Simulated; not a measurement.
Levels about the gap of amorphous silicon nitride (Si₃₆N₄₈) (84 atoms in a cell of 975 Å³, 2.87 g/cm³; zone centre alone, so wide bands show as single levels with stretches between that a denser mesh fills), at the geometry that PBE relaxed, where it gives -1.4 GPa on a denser mesh. The participation number counts the atoms over which a state spreads; weights are charges in smoothed Voronoi cells. The levels come from a single point, so bond lengths are those of that geometry. Method of the levels: PBE, scalar-relativistic without spin-orbit coupling. Sampling: the zone centre alone; Fermi-Dirac width 0.02 eV; no spin polarisation. At PBE the levels at both edges of the gap are localised (band-tail or defect states), and the nearest spread-out levels lie 2.9 eV apart at the zone centre.

It comes from a melt-quench run on a machine-learned potential (CHGNet), relaxed afterwards by DFT. N atoms were pushed apart under 1.9 Å during the dynamics, to hinder bonds among them. The hot cell started wider than the set density and was brought back towards it in steps. It is the lowest in DFT energy of 2 quenches. It is a model cell: composition and starting density were chosen by hand, and all elements were melted together. No dispersion term was used. Its density started from a set value of 2.87 and ended at 2.87 g/cm³. The simulated quench (nominally 600 K/ps over its main leg) is rapid and tends to freeze in more defects than a deposited or slowly cooled glass has. Values belong to this one cell and scatter from quench to quench. The volume was held where the preparation left it, at a PBE pressure of -1.4 GPa (tension). Stress components on the final sampling reach 3.6 GPa.

```tsv
E - E(highest filled), eV	filling	participation number	largest on	weight N	weight Si
-0.70	filled	22.2	N, 3 neighbours	0.89	0.11
-0.47	filled	14.8	N, 3 neighbours	0.90	0.10
-0.40	filled	15.4	N, 3 neighbours	0.90	0.10
-0.39	filled	16.0	N, 3 neighbours	0.90	0.10
-0.20	filled	12.2	N, 3 neighbours	0.89	0.11
-0.03	filled	11.1	N, 3 neighbours	0.89	0.11
0.00	filled	4.9	N, 3 neighbours	0.90	0.10
1.89	empty	4.8	Si, 3 neighbours	0.43	0.57
2.47	empty	20.2	Si, 4 neighbours	0.45	0.55
3.14	empty	25.2	Si, 4 neighbours	0.45	0.55
3.33	empty	41.2	Si, 4 neighbours	0.49	0.51
3.54	empty	22.8	Si, 4 neighbours	0.47	0.53
3.77	empty	21.4	Si, 4 neighbours	0.45	0.55
3.91	empty	40.7	Si, 4 neighbours	0.48	0.52
```

Most localised among these is the empty level at +1.89 eV, on a Si atom, which has 3 neighbours (N 1.66 Å, N 1.69 Å, N 1.69 Å).
